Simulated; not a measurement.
Start of a relaxation of Pb-slab on SnS2 (a run towards one local minimum of the spacing) (SnS2 octahedral (1T); layers strained to one cell):

```yaml
crystal:
  lattice:
    - [3.66429, 0.00000, 0.00000]
    - [-1.83214, 3.17337, 0.00000]
    - [0.00000, 0.00000, 32.45100]
  atoms:
    - { symbol: S, position: [0.66667, 0.33333, 0.27734] }
    - { symbol: Sn, position: [0.00000, 0.00000, 0.32295] }
    - { symbol: S, position: [0.33333, 0.66667, 0.36856] }
    - { symbol: Pb, position: [0.33333, 0.66667, 0.45792] }
    - { symbol: Pb, position: [0.66667, 0.33333, 0.54617] }
    - { symbol: Pb, position: [0.00000, 0.00000, 0.63441] }
    - { symbol: Pb, position: [0.33333, 0.66667, 0.72266] }
```

Calculation: PBE (plane waves to 420 eV, PAW). Spin–orbit coupling is left out. Its k-point mesh 15×15×1, Fermi–Dirac width 0.05 eV. A dipole correction is on.

Without a dispersion term the force test is met over a range of spacings. Held fixed: the whole cell; x and y of atoms 6, 7 are held; free forces relaxed under 0.012 eV/Å.

What does it relax into, and how much energy is released?

The energy falls by 0.088 eV, and the end has space group P3m1, which the start had and the run cannot lower; the largest move of an atom within the cell is 0.211 Å (Pb4).

```yaml
crystal:
  lattice:
    - [3.66429, 0.00000, 0.00000]
    - [-1.83214, 3.17337, 0.00000]
    - [0.00000, 0.00000, 32.45100]
  atoms:
    - { symbol: S, position: [0.66667, 0.33333, 0.27085] }
    - { symbol: Sn, position: [0.00000, 0.00000, 0.31658] }
    - { symbol: S, position: [0.33333, 0.66667, 0.36381] }
    - { symbol: Pb, position: [0.33333, 0.66667, 0.46441] }
    - { symbol: Pb, position: [0.66667, 0.33333, 0.55150] }
    - { symbol: Pb, position: [0.00000, 0.00000, 0.63957] }
    - { symbol: Pb, position: [0.33333, 0.66667, 0.72328] }
```
